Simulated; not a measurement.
Amorphous Si30N40B, 71 atoms at 2.85 g/cm³, one PBE-relaxed geometry, zone centre. Methods: PBE, scalar-relativistic without spin-orbit coupling; r2SCAN, scalar-relativistic without spin-orbit coupling; HSE06, scalar-relativistic without spin-orbit coupling. Plane waves to 420 eV (r2SCAN 500 eV); exact exchange is cut at the cell's faces. The usual formal charges leave 3 electrons over, so the level spacing at the Fermi energy parts defect or band states and needn't be the band gap. In the spin-polarised cell the level spacing at the Fermi energy can part levels of unlike spin. At PBE the levels at the filled edge of the gap are localised (band-tail or defect states), and the nearest spread-out levels lie 2.9 eV apart at the zone centre. So small a spacing shifts markedly with the bands' dispersion over the mesh, so it is a value of this cell and mesh.

A CHGNet melt-quench gave the starting glass, which DFT then relaxed. N atoms were pushed apart under 1.9 Å during the dynamics, to hinder bonds among them. The hot cell started wider than the set density and was brought back towards it in steps. It is the lowest in DFT energy of 2 quenches. It is a model cell: composition and starting density were chosen by hand, and all elements were melted together. No dispersion term was used. Its density started from a set value of 2.93 and ended at 2.85 g/cm³. The quench (nominally 380 K/ps over its main leg) was far faster than any real one, so the model tends to hold more defects than a real film. Values belong to this one cell and scatter from quench to quench. The volume was free in the relaxation, at fixed shape. Stress components on the final sampling reach 4.3 GPa. On a 2×2×2 Γ-centred mesh force components of up to 0.13 eV/Å stay, since the relaxation ran on the zone centre alone.

The relaxation ran on the zone centre alone. At PBE the level spacing at the Fermi energy is 0.27 eV on a 2×2×2 Γ-centred mesh, and the spacing at the zone centre alone 0.41 eV.

### Question
What zone-centre spacing does r2SCAN give, roughly?

### Answer
0.71 eV (+0.29 eV against PBE).

### Question
What zone-centre spacing does HSE06 give, roughly?

### Answer
1.21 eV (+0.80 eV against PBE).

The highest filled and the lowest empty state spread over these numbers of atoms (participation numbers): PBE: 8.5 and 41.1; r2SCAN: 7.5 and 42.5; HSE06: 7.2 and 41.5.
